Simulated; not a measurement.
# 1T (CdI2-type) MgBr2

Computed with r²SCAN (PAW).

Cell: relaxed at this level.

```
Quantity                        Value
-------------------------  ----------
interlayer binding energy  2.6 meV/Å²
layer repeat distance         6.531 Å
gap between the layers        3.537 Å
```

Note: the cell comes from a level without a dispersion term, which matters for the spacing of layers, chains or molecules; the volume lies 7 % above that of the published cell; the cell has widely spaced layers and the level no dispersion term, so their spacing and the moduli can rest on weak binding.

Computed values are for the static lattice.

The program is a first-principles code.
